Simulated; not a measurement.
**A computed series for Si: response to strain**

Take Si in the diamond structure (space group Fd-3m, No. 227; a = 5.434 Å) as the base. Axes: x, y, z lie along the cube axes.

Strains are applied to the cell and any free atomic positions relax; under biaxial strain the out-of-plane vector relaxes too.

The values are results of PBEsol, no spin-orbit coupling, not measurements.

Candidates:
(a) biaxial strain +1.25 %, plane normal [111], relaxed out of plane
(b) biaxial strain +2.08 %, plane normal [111], relaxed out of plane
(c) biaxial strain +0.42 %, plane normal [111], relaxed out of plane
(d) biaxial strain −1.25 %, plane normal [111], relaxed out of plane

Question: Order them by out-of-plane strain, lowest first.

Answer: (b) biaxial strain +2.08 %, plane normal [111], relaxed out of plane (-0.93 %), (a) biaxial strain +1.25 %, plane normal [111], relaxed out of plane (-0.57 %), (c) biaxial strain +0.42 %, plane normal [111], relaxed out of plane (-0.20 %), (d) biaxial strain −1.25 %, plane normal [111], relaxed out of plane (+0.60 %)

Whether these cells are dynamically stable was not tested.
